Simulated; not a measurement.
**A short convergence ladder for ZrO₂ (I4mm, 3 atoms in the cell)**

```yaml
crystal:
  lattice:
    - [0.00000, 2.55773, 2.55773]
    - [2.55773, 0.00000, 2.55773]
    - [2.55773, 2.55773, 0.00000]
  atoms:
    - { symbol: Zr, position: [0.00977, 0.00977, 0.99023] }
    - { symbol: O, position: [0.25000, 0.25000, 0.25000] }
    - { symbol: O, position: [0.75000, 0.75000, 0.75000] }
```

Base method: PBE (plane waves, PAW).

Base settings: basis.ecutwfc = 420 eV; kpoints.mp_grid.grid = 8 8 8; hamiltonian.xc = pbe; hamiltonian.pseudopotentials = {kind: paw} (the program's default PAW files); scf.occupations.method = fermi_dirac; scf.occupations.width = 0.01 eV.

**The width of Fermi-Dirac smearing**

The mesh stays at the base's, so the ladder's end is converged at best in this setting alone.

Only quantities that move along the ladder and can be compared are tabulated.

| scf.occupations.width | free energy less the last step's (meV/atom) | pressure (GPa) | largest difference of a force vector from the last step's (eV/Å) |
|---|---|---|---|
| 1 eV | -217.10 | 7.88 | 0.106 |
| 0.5 eV | -9.35 | 0.91 | 0.008 |
| 0.2 eV | 0.00 | 0.31 | 0.000 |
| 0.1 eV | 0.00 | 0.31 | 0.000 |
| 0.02 eV | 0.00 | 0.31 | 0.000 |

Widest scf.occupations.width that holds the free energy within 1 meV/atom of the last step, with all finer ones: 0.2 eV; the step before is off by 9.3 meV/atom.

Widest scf.occupations.width that holds the forces within 0.01 eV/Å of the last step, with all finer ones: 0.5 eV; the step before is off by 0.11 eV/Å.

Widest scf.occupations.width that holds the pressure within 0.05 GPa of the last step, with all finer ones: 0.2 eV; the step before is off by 0.60 GPa.

On the base run: the starting cell has typed, rounded lattice constants, without a prior relaxation at this level. Its lattice was rescaled by up to half a per cent. One atom was moved a little off its site on purpose. The program's pressure includes its estimate of the finite-basis (Pulay) stress.

Keys are those of the program.
